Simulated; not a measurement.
Consider N vacancy in Ta3N5 (Cmcm), charge state +3. These are PBE, PAW (plane waves to 420 eV) values and carry that method's errors.

Settings: 96 host sites, the relaxed PBE lattice, the Γ point alone, smearing 0.01 eV, spin-restricted, no image-charge correction. Static, classical nuclei. Spin-orbit coupling is left out. The charge state is imposed; whether it is stable for some Fermi level was not computed. Forms of the defect that were not tried may lie lower. The start lies 0.42 eV above the lowest site run (PBE).

Barriers: single points on a 2×2×2 k-point mesh shifted by half a step at the bands' geometries (they differ from the bands' own by up to 0.18 eV, and are uncertain by about as much).

Relaxed starting cell (atoms counted from 1):

```yaml
crystal:
  lattice:
    - [11.70456, 0.00000, 0.00000]
    - [0.00000, 10.30543, 0.00000]
    - [0.00000, 0.00000, 10.33935]
  atoms:
    - { symbol: Ta, position: [0.16684, 0.30517, 0.25196] }
    - { symbol: Ta, position: [0.50003, 0.30212, 0.24720] }
    - { symbol: Ta, position: [0.83319, 0.30528, 0.25195] }
    - { symbol: Ta, position: [0.00006, 0.17637, 0.76090] }
    - { symbol: Ta, position: [0.33519, 0.19163, 0.75351] }
    - { symbol: Ta, position: [0.66478, 0.19158, 0.75354] }
    - { symbol: Ta, position: [0.00001, 0.12246, 0.42416] }
    - { symbol: Ta, position: [0.33385, 0.12903, 0.43585] }
    - { symbol: Ta, position: [0.66622, 0.12901, 0.43588] }
    - { symbol: Ta, position: [0.18563, 0.36470, 0.56233] }
    - { symbol: Ta, position: [0.50002, 0.37653, 0.55223] }
    - { symbol: Ta, position: [0.81447, 0.36462, 0.56241] }
    - { symbol: Ta, position: [0.16396, 0.36676, 0.94254] }
    - { symbol: Ta, position: [0.50003, 0.36515, 0.93675] }
    - { symbol: Ta, position: [0.83612, 0.36667, 0.94245] }
    - { symbol: Ta, position: [0.00001, 0.13227, 0.06641] }
    - { symbol: Ta, position: [0.33217, 0.13259, 0.06162] }
    - { symbol: Ta, position: [0.66788, 0.13253, 0.06160] }
    - { symbol: N, position: [0.15998, 0.45325, 0.38208] }
    - { symbol: N, position: [0.49998, 0.45587, 0.37848] }
    - { symbol: N, position: [0.84006, 0.45323, 0.38215] }
    - { symbol: N, position: [0.00006, 0.05501, 0.60964] }
    - { symbol: N, position: [0.33255, 0.04923, 0.61529] }
    - { symbol: N, position: [0.66750, 0.04923, 0.61528] }
    - { symbol: N, position: [0.00016, 0.04061, 0.88571] }
    - { symbol: N, position: [0.32997, 0.04630, 0.88130] }
    - { symbol: N, position: [0.67021, 0.04628, 0.88132] }
    - { symbol: N, position: [0.16788, 0.45193, 0.11829] }
    - { symbol: N, position: [0.50005, 0.45106, 0.11583] }
    - { symbol: N, position: [0.83218, 0.45195, 0.11829] }
    - { symbol: N, position: [0.33900, 0.31602, 0.57579] }
    - { symbol: N, position: [0.66108, 0.31613, 0.57588] }
    - { symbol: N, position: [0.16151, 0.19734, 0.43618] }
    - { symbol: N, position: [0.50005, 0.18783, 0.42354] }
    - { symbol: N, position: [0.83855, 0.19739, 0.43630] }
    - { symbol: N, position: [0.16671, 0.18898, 0.07670] }
    - { symbol: N, position: [0.50005, 0.19056, 0.07443] }
    - { symbol: N, position: [0.83333, 0.18909, 0.07654] }
    - { symbol: N, position: [0.00009, 0.30359, 0.92986] }
    - { symbol: N, position: [0.33006, 0.30937, 0.92060] }
    - { symbol: N, position: [0.66995, 0.30954, 0.92050] }
    - { symbol: N, position: [0.15461, 0.26208, 0.73125] }
    - { symbol: N, position: [0.50002, 0.24870, 0.75228] }
    - { symbol: N, position: [0.84552, 0.26211, 0.73135] }
    - { symbol: N, position: [0.99998, 0.23561, 0.24918] }
    - { symbol: N, position: [0.33155, 0.24174, 0.25187] }
    - { symbol: N, position: [0.66852, 0.24178, 0.25187] }
    - { symbol: Ta, position: [0.00005, 0.79784, 0.24713] }
    - { symbol: Ta, position: [0.33246, 0.80176, 0.24908] }
    - { symbol: Ta, position: [0.66768, 0.80174, 0.24909] }
    - { symbol: Ta, position: [0.16708, 0.69468, 0.74886] }
    - { symbol: Ta, position: [0.50005, 0.69761, 0.74936] }
    - { symbol: Ta, position: [0.83307, 0.69468, 0.74888] }
    - { symbol: Ta, position: [0.16568, 0.63387, 0.44016] }
    - { symbol: Ta, position: [0.50005, 0.64066, 0.43593] }
    - { symbol: Ta, position: [0.83442, 0.63382, 0.44022] }
    - { symbol: Ta, position: [0.00006, 0.86434, 0.56483] }
    - { symbol: Ta, position: [0.33245, 0.86507, 0.56264] }
    - { symbol: Ta, position: [0.66763, 0.86499, 0.56263] }
    - { symbol: Ta, position: [0.00008, 0.85654, 0.94434] }
    - { symbol: Ta, position: [0.33333, 0.86383, 0.94008] }
    - { symbol: Ta, position: [0.66676, 0.86375, 0.94008] }
    - { symbol: Ta, position: [0.16841, 0.63320, 0.05981] }
    - { symbol: Ta, position: [0.50006, 0.63197, 0.05892] }
    - { symbol: Ta, position: [0.83170, 0.63315, 0.05978] }
    - { symbol: N, position: [0.00002, 0.94692, 0.37808] }
    - { symbol: N, position: [0.32947, 0.95277, 0.37926] }
    - { symbol: N, position: [0.67070, 0.95278, 0.37926] }
    - { symbol: N, position: [0.17022, 0.54732, 0.61852] }
    - { symbol: N, position: [0.50009, 0.55031, 0.61702] }
    - { symbol: N, position: [0.82995, 0.54730, 0.61855] }
    - { symbol: N, position: [0.16303, 0.54535, 0.88151] }
    - { symbol: N, position: [0.50000, 0.54575, 0.87977] }
    - { symbol: N, position: [0.83710, 0.54533, 0.88151] }
    - { symbol: N, position: [0.99997, 0.94923, 0.11934] }
    - { symbol: N, position: [0.33429, 0.95253, 0.11777] }
    - { symbol: N, position: [0.66572, 0.95251, 0.11777] }
    - { symbol: N, position: [0.16634, 0.81051, 0.57496] }
    - { symbol: N, position: [0.50004, 0.80997, 0.57165] }
    - { symbol: N, position: [0.83377, 0.81055, 0.57501] }
    - { symbol: N, position: [0.00004, 0.69436, 0.42902] }
    - { symbol: N, position: [0.33238, 0.69309, 0.42571] }
    - { symbol: N, position: [0.66771, 0.69310, 0.42576] }
    - { symbol: N, position: [0.00006, 0.68840, 0.07205] }
    - { symbol: N, position: [0.33402, 0.69014, 0.07300] }
    - { symbol: N, position: [0.66608, 0.69015, 0.07296] }
    - { symbol: N, position: [0.16728, 0.80703, 0.92606] }
    - { symbol: N, position: [0.50004, 0.80918, 0.92490] }
    - { symbol: N, position: [0.83284, 0.80704, 0.92602] }
    - { symbol: N, position: [0.00007, 0.75976, 0.74874] }
    - { symbol: N, position: [0.33347, 0.76117, 0.74844] }
    - { symbol: N, position: [0.66663, 0.76125, 0.74845] }
    - { symbol: N, position: [0.16660, 0.73716, 0.24852] }
    - { symbol: N, position: [0.50006, 0.74005, 0.24944] }
    - { symbol: N, position: [0.83349, 0.73716, 0.24852] }
```
Cell charge +3.

End state 1 differs by these moves (Å; atoms that move under 0.08 Å are left out):

| atom | element | Δx | Δy | Δz |
|---|---|---|---|---|
| 4 | Ta | -0.25 | 0.16 | -0.12 |
| 5 | Ta | 0.23 | 0.00 | -0.04 |
| 6 | Ta | 0.02 | -0.09 | -0.04 |
| 7 | Ta | 0.01 | 0.07 | 0.15 |
| 10 | Ta | -0.22 | 0.11 | -0.20 |
| 11 | Ta | 0.01 | -0.09 | 0.04 |
| 12 | Ta | 0.21 | 0.04 | -0.06 |
| 13 | Ta | 0.03 | 0.08 | 0.13 |
| 19 | N | 0.08 | 0.04 | -0.06 |
| 22 | N | 0.00 | -0.10 | 0.07 |
| 31 | N | -0.17 | -0.06 | 0.17 |
| 32 | N | 0.07 | -0.04 | -0.04 |
| 33 | N | 0.06 | -0.05 | -0.14 |
| 35 | N | -0.04 | -0.07 | -0.10 |
| 39 | N | 0.11 | 0.07 | -0.25 |
| 40 | N | -0.07 | 0.01 | -0.15 |
| 42 | N | -1.70 | 0.49 | -1.44 |
| 43 | N | 0.08 | 0.02 | -0.03 |
| 44 | N | -0.22 | -0.12 | 0.18 |
| 54 | Ta | 0.01 | 0.09 | -0.02 |
| 60 | Ta | -0.01 | 0.08 | -0.08 |
| 63 | Ta | -0.02 | 0.10 | 0.01 |

Question: Predict the forward and backward barriers to end state 1 from PBE, PAW.

Answer: forward 0.77 eV, backward 0.60 eV; at the saddle point atom 42 has neighbours Ta at 1.89, Ta at 1.90 Å. The program found a first-order saddle point.

End state 2 differs by these moves (Å; atoms that move under 0.08 Å are left out):

```csv
atom,element,Δx,Δy,Δz
1,Ta,0.00,0.17,-0.15
4,Ta,0.00,0.17,-0.15
7,Ta,-0.22,0.11,0.12
8,Ta,0.22,0.05,0.00
9,Ta,0.01,-0.08,0.11
10,Ta,-0.22,0.11,0.12
11,Ta,0.01,-0.08,0.11
12,Ta,0.22,0.05,0.00
13,Ta,0.03,-0.01,-0.11
16,Ta,0.03,-0.01,-0.11
19,N,0.08,-0.10,0.07
20,N,-0.01,-0.07,0.05
21,N,-0.07,-0.04,0.01
22,N,0.08,-0.10,0.07
23,N,-0.07,-0.04,0.01
24,N,-0.01,-0.07,0.05
25,N,-0.01,0.06,-0.06
28,N,-0.01,0.06,-0.06
31,N,-0.12,-0.16,-0.14
32,N,0.07,-0.06,-0.01
33,N,-1.83,1.07,1.30
34,N,0.07,-0.06,-0.01
35,N,-0.12,-0.16,-0.14
36,N,0.00,0.06,-0.08
39,N,0.00,0.06,-0.08
42,N,0.14,0.01,0.19
43,N,-0.02,0.08,-0.06
44,N,-0.12,-0.06,0.16
45,N,0.14,0.01,0.19
46,N,-0.12,-0.06,0.16
47,N,-0.02,0.08,-0.06
60,Ta,-0.02,0.09,-0.06
63,Ta,-0.02,0.09,-0.06
67,N,0.09,-0.02,0.01
71,N,0.09,-0.02,0.01
78,N,0.01,-0.07,-0.06
81,N,0.01,-0.07,-0.06
```

Question: Give the forward and backward barriers to end state 2 at the level PBE, PAW.

Answer: forward 1.40 eV, backward 1.40 eV; at the saddle point atom 33 has neighbours 2 Ta at 1.89 Å. The check of the saddle point's order was inconclusive, and it lies on a symmetry element of the cell, where a band can be held.
